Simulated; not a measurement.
## A constructed model of the (111) surface of fcc Ir, a pseudomorphic layer of Ti in the other hollow (bottom of the slab: a bare face, its two planes held)

Calculation: PBE (plane waves to 420 eV, PAW).

Model: 7-atom slab, 13.9 Å thick at the start with caps and adatoms (thin: gaps and levels are the slab's own), 16x16x1 mesh, Fermi-Dirac 0.1 eV, dipole correction, 2 atoms held, the rest relaxed; start symmetry kept, larger cells not searched; no spin, no spin-orbit, no U. In PBE it is, or lies within 0.01 eV a 1x1 cell of, the lowest of the 2 structures of its composition computed so far; subsurface sites and larger cells were not tried.

```
Quantity                                               Value
-----------------------------  -----------------------------
work function of the top face                        4.49 eV
energy released by relaxation                        0.51 eV
cost                           around 4 core-minutes (rough)
```
